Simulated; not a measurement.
Starting structure for CH3 on the (111) surface of silicon (2x1 π-bonded chains, buckling started the other way; a constructed slab, bottom: 2 H on 2 bottom sites), one in a cell of 52 Å², started at the site 'over Si at depth 1.3 Å'.

```xyz
40
Lattice="7.7357 0.0000 0.0000 0.0000 6.6994 0.0000 0.0000 0.0000 31.0000" Properties=species:S:1:pos:R:3 pbc="T T T"
Si     0.0000     0.0000    11.1318
Si     3.8679     0.0000    11.1318
Si     1.9339     3.3497    11.1318
Si     5.8018     3.3497    11.1318
Si     0.0000     2.2331    11.9213
Si     3.8679     2.2331    11.9213
Si     1.9339     5.5828    11.9213
Si     5.8018     5.5828    11.9213
Si     0.0000     2.2589    14.2711
Si     3.8679     2.2589    14.2711
Si     1.9339     5.5548    14.2985
Si     5.8018     5.5548    14.2985
Si     1.9339     1.1120    14.9752
Si     5.8018     1.1120    14.9752
Si     0.0000     4.4682    15.1659
Si     3.8679     4.4682    15.1659
Si     1.9339     1.1039    17.2943
Si     5.8018     1.1039    17.2943
Si     0.0000     4.4585    17.5934
Si     3.8679     4.4585    17.5934
Si     0.0000     0.0819    18.1819
Si     3.8679     0.0819    18.1819
Si     1.9339     3.2574    18.2912
Si     5.8018     3.2574    18.2912
Si     0.0000     0.8725    20.4384
Si     3.8679     0.8725    20.4384
Si     1.9339     2.2602    20.5069
Si     5.8018     2.2602    20.5069
Si     0.0000     5.5958    21.7783
Si     3.8679     5.5958    21.7783
Si     1.9339     4.4685    21.2338
Si     5.8018     4.4685    21.2338
H      0.0000     0.0032     9.6284
H      3.8679     0.0032     9.6284
H      1.9339     3.3487     9.6269
H      5.8018     3.3487     9.6269
C      1.9339     2.2602    22.3982
H      2.9639     2.2602    22.7683
H      1.4189     3.1522    22.7683
H      1.4189     1.3682    22.7683
```

Calculation: PBE (plane waves to 420 eV, PAW).

Model: 40-atom slab, 12.2 Å thick at the start with caps and adatoms under the adsorbate (thin: gaps and levels are the slab's own), 3x3x1 mesh, Fermi-Dirac 0.01 eV, dipole correction, 20 atoms held, the rest relaxed; no symmetry held; spin-polarised, no spin-orbit, no U, no dispersion correction. Held atoms (counted from 1): 1, 2, 3, 4, 5, 6, 7, 8, 9, 10, 11, 12, 13, 14, 15, 16, 33, 34, 35, 36.

**Question.** Which atoms move most when this structure relaxes, how far, and what energy is gained?

**Answer.** the energy falls by 2.36 eV; the adsorbate broke or entered a bond of the host. The run ends with a moment of 1.0 μB a cell. At the end it is bonded to Si. In PBE this state lies 0.08 eV over the lowest of the starts that converged ('over Si at depth 1.3 Å #2'). Moves over a fifth of the largest (Å, atoms counted from 1):

```tsv
atom	Δx	Δy	Δz
H39	-0.36	-1.20	0.95
H40	0.48	-0.98	0.78
C37	0.00	-0.81	0.88
Si27	-0.01	-0.58	0.89
H38	-0.12	-0.37	0.94
Si31	0.00	-0.57	-0.58
Si30	-0.06	-0.46	-0.33
Si29	0.06	-0.46	-0.31
Si32	0.00	-0.37	-0.06
Si28	0.00	-0.35	0.00
```

Path of the relaxation:

```csv
step,E − E_final (eV),largest force component (eV/Å)
1,2.359,1.612
3,1.563,0.553
5,0.933,0.903
7,0.286,0.751
8,0.126,0.441
10,0.015,0.064
12,0.002,0.070
14,0.000,0.022
```
